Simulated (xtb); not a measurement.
xtb 6.7.1, GFN2-xTB: Zr(Cp)2(Me)2 anion ([CH3][Zr+2][CH3].c1cc[cH-]c1.c1cc[cH-]c1), charge -1, multiplicity 2, 29 atoms. The geometry is a generated start, not checked to be a minimum at this level.

```
Property                  Result
-----------------  -------------
run flags                 --grad
method                  GFN2-xTB
--acc                1 (default)
--etemp (K)        300 (default)
basis functions               74
valence electrons             69
```

```xyz
29

Zr     0.2118     0.0957     0.0843
C     -0.5611    -1.4905     1.9221
C     -1.5456    -1.5530     0.9140
C     -2.1835    -0.2954     0.8479
C     -1.5904     0.5458     1.8119
C     -0.5904    -0.1946     2.4800
H      0.0145    -2.3274     2.2976
H     -1.8499    -2.4530     0.3903
H     -3.0676    -0.0591     0.2656
H     -1.9349     1.5360     2.0877
H     -0.0204     0.1392     3.3383
C     -1.0276    -0.6778    -2.0168
C      0.2858    -1.1826    -2.1027
C      1.1615    -0.0822    -2.2643
C      0.3889     1.0952    -2.2520
C     -0.9648     0.7293    -2.0796
H     -1.9344    -1.2699    -2.0366
H      0.5615    -2.2275    -2.1939
H      2.2200    -0.1411    -2.4849
H      0.7539     2.0940    -2.4590
H     -1.8134     1.4023    -2.1458
C      0.8298     2.1694     0.6070
H      0.9920     2.3155     1.6878
H      0.0423     2.8836     0.3016
H      1.7601     2.4803     0.1060
C      2.1936    -0.7548     0.6455
H      2.1996    -1.8445     0.4697
H      2.4366    -0.5979     1.7070
H      3.0319    -0.3351     0.0713
```

Charge -1 and multiplicity 2 are set for this test and not shown to be the ground state. GFN-xTB has no spin term: --uhf 1 sets the occupations alone.

One run each on 1 thread. Values of broydamp tried: 0.02, 0.05, 0.1, 0.2, 0.4 (default), 0.6, 0.8, 1.

Question: Which value of broydamp needs the fewest SCC iterations, and what happens away from it?

Answer: Fewest SCC iterations, within one of each other: 0.2 with 15, 0.4 (default) with 14, 0.6 with 14, 1 with 15. The count rises to 23 at 0.02. All converge to one solution.

| broydamp | SCC iterations | end |
|---|---|---|
| 0.02 | 23 | same solution |
| 0.05 | 21 | same solution |
| 0.1 | 18 | same solution |
| 0.2 | 15 | same solution |
| 0.4 (default) | 14 | same solution |
| 0.6 | 14 | same solution |
| 0.8 | 16 | same solution |
| 1 | 15 | same solution |
